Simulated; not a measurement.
Band offset of InP/MgSe (001) on InP by the potential line-up, from a (001) superlattice of 6 double layers of InP and 6 of MgSe (both in the zinc blende type), in-plane lattice that of InP; at each interface one plane holds the two anions half and half, in a 2x1 pattern; the cell holds Se12P12In12Mg12 (MgSe held in this type, which need not be the stable form). Offsets are the edge of MgSe less that of InP.

Levels used, each named beside its values: PBE (plane waves to 420 eV, PAW); HSE06 (plane waves to 420 eV, PAW). Geometries and values that name no level are of the first. No spin–orbit coupling; PBE gaps are too small against experiment. Its k-point mesh 3×6×1, Fermi–Dirac width 0.01 eV. HSE06 ran on meshes of its own (5×5×4); its edges and gaps are taken over the mesh and over extra points off it, mostly where PBE has its edges.

```csv
quantity (eV),InP,MgSe
valence edge over the bulk's mean potential (HSE06),2.807,-0.370
conduction edge over the same (HSE06),3.991,3.141
```

In the superlattice the mean electrostatic potential energy in MgSe lies +2.044 eV against that in InP (PBE).

Q: Work out the offsets and the type of alignment.

A: Valence: -0.370 − (2.807) + (+2.044) = -1.133 eV. Conduction: 3.141 − (3.991) + (+2.044) = +1.194 eV. The junction is type I (straddling).
